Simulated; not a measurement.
# Short convergence ladders for BaAlSiH (P3m1, 4 atoms in the cell)

```
BaAlSiH
1.0
    4.31256     0.00000     0.00000
   -2.15628     3.73479     0.00000
    0.00000     0.00000     5.23624
Ba Al Si H
1 1 1 1
Direct
  0.00000   0.00000   0.00999
  0.66667   0.33333   0.46525
  0.33333   0.66667   0.54231
  0.66667   0.33333   0.13491
```

Base method: PBEsol, default PAW files made with PBE (plane waves).

Base settings: basis.ecutwfc = 420 eV; kpoints.mp_grid.grid = 7 7 5; hamiltonian.xc = pbesol; hamiltonian.pseudopotentials = {kind: paw} (the program's default PAW files); scf.occupations.method = fermi_dirac; scf.occupations.width = 0.02 eV.

The count of work is k-points × plane waves × bands × iterations; it is no time. Core times come from one kind of shared machine, to one figure; runs under 30 s give none.

**The cutoff for other potential files**

Level: DFT, PBEsol, plane waves, harder PAW files (source: dft) made with PBE.

In this ladder: hamiltonian.pseudopotentials = {kind: paw, source: dft}.

The second cell is the first with its lattice scaled by 0.98.

The mesh stays at the base's, so the ladder's end is converged at best in this setting alone.

Only quantities that move along the ladder and can be compared are tabulated.

```csv
basis.ecutwfc,free energy less the last step's (meV/atom),energy of the compressed cell less the first (meV/atom),pressure without the Pulay estimate (GPa),largest difference of a force vector from the last step's (eV/Å),count of work / last
405 eV,934.63,0.73,-39.20,0.017,0.11
495 eV,149.83,2.80,-9.41,0.005,0.15
630 eV,6.22,2.00,-1.96,0.000,0.21
765 eV,0.29,2.02,-1.44,0.000,0.28
900 eV,0.20,2.02,-1.44,0.000,0.35
1080 eV,0.12,2.02,-1.43,0.000,0.47
1350 eV,0.03,2.01,-1.43,0.000,0.65
1800 eV,0.00,2.01,-1.43,0.000,1.0
```

Coarsest basis.ecutwfc that holds the free energy within 2 meV/atom of the last step, with all finer ones: 765 eV, at 0.28 of the last step's count of work; the step before is off by 6.2 meV/atom.

Coarsest basis.ecutwfc that holds the pressure without the Pulay estimate within 0.1 GPa of the last step, with all finer ones: 765 eV, at 0.28 of the last step's count of work; the step before is off by 0.53 GPa.

Coarsest basis.ecutwfc that holds the forces within 0.005 eV/Å of the last step, with all finer ones: 495 eV, at 0.15 of the last step's count of work; the step before is off by 0.017 eV/Å.

The energy difference between the two cells stays within 1 meV/atom of the last step's from 495 eV on, the total only from 765 eV on: much of the error is common to both cells and cancels.

At the lowest cutoff the pressure without the Pulay estimate lies 37.8 GPa under the last step's, the usual sign of Pulay stress in an incomplete plane-wave basis.

**The relaxed cell against the cutoff**

On BaAlSiH (P3m1, 4 atoms in the cell): atoms on their sites.

In this ladder: relax = cell and atoms.

The mesh stays at the base's, so the ladder's end is converged at best in this setting alone.

Only quantities that move along the ladder and can be compared are tabulated.

| basis.ecutwfc | relaxed volume (Å³/atom) | relaxation steps | core time / last (rough) |
|---|---|---|---|
| 210 eV | 20.597 | 14 | – |
| 250 eV | 20.368 | 12 | – |
| 295 eV | 20.330 | 9 | – |
| 355 eV | 20.302 | 10 | 0.5 |
| 420 eV | 20.299 | 8 | – |
| 505 eV | 20.293 | 8 | 0.6 |
| 630 eV | 20.293 | 8 | 0.7 |
| 840 eV | 20.293 | 8 | 1 |

Coarsest basis.ecutwfc that holds the relaxed volume within 0.02 Å³/atom of the last step, with all finer ones: 355 eV; the step before is off by 0.037 Å³/atom.

At the lowest cutoff the cell relaxes to a volume 1.5 % larger than at the highest. The program relaxes on a stress corrected for the finite basis.

On the base run: the starting cell comes from a database of computed structures (which also holds hypothetical and non-ambient phases and stackings), without a prior relaxation at this level. Its lattice was rescaled by up to half a per cent. One atom was moved a little off its site on purpose.

Keys are those of the program.
